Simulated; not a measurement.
A relaxation of cell and atoms of Sr₂CuBr₂O₂ (I4/mmm, 7 atoms in the cell) with the program.

Method: PBEsol without spin polarisation, default PAW files made with PBE (plane waves). Layered Cu(II) oxyhalides like this one are antiferromagnetic insulators, a state that this run leaves out.

The change in words: atoms on their sites; basis.ecutwfc: 420 eV → 210 eV; relax: default → cell and atoms. Reference geometry:
```yaml
crystal:
  lattice:
    - [-2.00299, 2.00299, 9.49448]
    - [2.00299, -2.00299, 9.49448]
    - [2.00299, 2.00299, -9.49448]
  atoms:
    - { symbol: Sr, position: [0.59254, 0.59254, 0.00000] }
    - { symbol: Sr, position: [0.41009, 0.41009, 0.00000] }
    - { symbol: Cu, position: [0.00000, 0.00000, 0.00000] }
    - { symbol: Br, position: [0.83211, 0.83211, 0.00000] }
    - { symbol: Br, position: [0.16789, 0.16789, 0.00000] }
    - { symbol: O, position: [0.00000, 0.50000, 0.50000] }
    - { symbol: O, position: [0.50000, 0.00000, 0.50000] }
```

Reference input (self-consistent single point, DFT, PBEsol, plane waves, default PAW files made with PBE): basis.ecutwfc = 420 eV; kpoints.mp_grid.grid = 4 4 4; hamiltonian.xc = pbesol; hamiltonian.pseudopotentials = {kind: paw} (the program's default PAW files); scf.occupations.method = gaussian; scf.occupations.width = 0.1 eV. This run's input differs from it in these lines:

Input:
```diff
@@ -7,3 +7,3 @@
   atoms:
-    - { symbol: Sr, position: [0.59254300, 0.59254300, 0.00000000] }
+    - { symbol: Sr, position: [0.58991000, 0.58991000, 0.00000000] }
     - { symbol: Sr, position: [0.41009000, 0.41009000, 0.00000000] }
@@ -15,3 +15,3 @@
 basis:
-  ecutwfc: 420.0
+  ecutwfc: 210.0
 kpoints:
@@ -27,2 +27,4 @@
     width: 0.1
+relax:
+  cell: {}
 output:
```

Output, abridged:

```
   [... SCF lines of the steps left out ...]
relax step   1: F+E_penalty+E_count = -20154.37396983 eV  Δ(F+E_penalty+E_count) = +0.000e0 eV  max|allowed force component| = 2.555e-1 eV/Å  Δτ_max = 0.0000 Å  P = -2.865 GPa  Ω = 152.366 Å³  (10 SCF iters, dr2 threshold 1.00e-7 eV, accepted)
relax step   2: F+E_penalty+E_count = -20158.95090038 eV  Δ(F+E_penalty+E_count) = -4.577e0 eV  max|allowed force component| = 1.110e-1 eV/Å  Δτ_max = 0.0543 Å  P = +16.162 GPa  Ω = 144.492 Å³  energy of the carried Pulay correction = +5.022e0 eV  [...]
   [... lines left out ...]
relax step 119: F+E_penalty+E_count = -20154.63810550 eV  Δ(F+E_penalty+E_count) = +7.292e-3 eV  max|allowed force component| = 3.322e-3 eV/Å  Δτ_max = 0.0002 Å  P = +0.007 GPa  Ω = 142.645 Å³  energy of the carried Pulay correction = +8.343e-2 eV  [...]
relax step 120: F+E_penalty+E_count = -20154.55810686 eV  Δ(F+E_penalty+E_count) = +8.000e-2 eV  max|allowed force component| = 2.582e-3 eV/Å  Δτ_max = 0.0000 Å  P = -0.345 GPa  Ω = 142.645 Å³  stress off target by 5.95e-1 GPa  SCF on the basis [...]
basis re-selected at this cell: Δ(F+E_penalty+E_count) = +8.000e-2 eV, ΔP = -0.352 GPa vs the last step
   [... lines left out ...]
Free energy (F): -20154.558107 eV
Fermi energy:    7.215570 eV
Error: variable-cell relaxation did not converge after 120 `relax_step` rows, as none of its last 40 fresh-basis SCF(s) at a relaxed cell met both thresholds with a finite energy. The last misses `relax.cell.stress_tol`: largest allowed force component 2.58e-3 eV/Å (`relax.f_tol` 1.00e-2 eV/Å), stress off the target on the free part of the cell 5.95e-1 GPa (`relax.cell.stress_tol` 5.00e-2 GPa), F+E_penalty+E_count -20154.55810686 eV. The closest is row 87, whose structure comes with this error. Larger ratio of force or stress to its threshold at each such SCF whose figures are numbers: 66.948, 28.801, 13.358, 9.540, 9.729, 8.349, 8.223, 8.752, 9.039, 12.571, 15.369, 17.335, [...]
  cell:  # Å, volume = 143.7199 Å³
   [... lines left out ...]
    - [-1.9848136208169909, 1.9848136208169909, 9.120472744751137]
    - [1.9848136208169909, -1.9848136208169909, 9.120472744751137]
    - [1.9848136208169909, 1.9848136208169909, -9.120472744751137]
  atoms:
    - { symbol: Sr, position: [0.5938885911753252, 0.5938885911753252, 1.1771059508652909e-33] }
    - { symbol: Sr, position: [0.4061114088246747, 0.4061114088246747, 1.134045710185239e-33] }
    - { symbol: Cu, position: [2.3534434838177555e-19, 2.353443483817755e-19, -6.334275771596078e-36] }
    - { symbol: Br, position: [0.8286073046010777, 0.8286073046010777, -4.424634596693185e-34] }
    - { symbol: Br, position: [0.1713926953989225, 0.1713926953989225, -7.369673630860195e-34] }
    - { symbol: O, position: [2.3534434838177555e-19, 0.49999999999999994, 0.49999999999999994] }
    - { symbol: O, position: [0.49999999999999994, 2.3534434838177526e-19, 0.49999999999999994] }
```

The relaxation ended unconverged: the forces met their threshold, but the stress on a fresh basis did not. The printed cell is the closest step, not a relaxed structure.

The starting cell comes from a database of computed structures (which also holds hypothetical and non-ambient phases and stackings), without a prior relaxation at this level. Its lattice was rescaled by up to half a per cent. The cutoff lies below the one recommended for these files.

Cost on one core of a shared machine: roughly 4 min.
